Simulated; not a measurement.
## Smallest direct gap on the k points sampled of ZnSnO3 (R3c, No. 161, 10 atoms in the cell; start mp-13334) at several levels of theory

No measured value is used here.

```tsv
level (code)	value (eV)	cell (Å³/atom)
LDA	1.46	10.92
PBEsol	1.25	11.27
dielectric-dependent PBEsol hybrid	3.19	11.27
HSE06	3.05	11.27
PBE0	3.76	11.27
```

Computed values are for a static lattice. Spin–orbit coupling is included only where a level's name says +SOC; with heavier elements it mostly lowers gaps and can invert bands.  The dielectric-dependent PBEsol hybrid took an exact-exchange fraction of 0.202 (1/ε∞ as computed). Values are at the PBEsol cell; LDA at the level's own relaxed cell; PBEsol at the level's own relaxed cell. Cutoffs and k meshes differ between the levels. The program's density-functional and Hartree–Fock values are scalar-relativistic unless marked +SOC, with PAW data made under PBE.

A start named mp-… is a Materials Project structure, which need not be a measured phase.

The program is a first-principles code.
